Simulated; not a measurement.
Base system: Pt in the fcc (Cu type) structure (space group Fm-3m, No. 225; a = 3.9721 Å; relaxed with 0.1 eV smearing). Axes: x, y, z lie along the cube axes.

Computed with PBE, spin-orbit coupling left out.

For the base:

```
Property                        Result
-----------------------------  -------
Pressure                       0.0 GPa
Shortest interatomic distance  2.809 Å
```

It is then changed as follows: the cell is compressed by 2.50 % along z with no lateral relaxation; the atoms relax in the strained cell.

Problem. Predict the new pressure, energy relative to the base and shortest interatomic distance.

Solution. The pressure (mean of the normal stresses, compression positive) goes from zero to 6.7 GPa; the energy increases by 9.9 meV/atom; the shortest interatomic distance falls by 0.035 Å (2.809 Å → 2.774 Å).

Whether these cells are dynamically stable was not tested. The final runs are not spin-polarised.
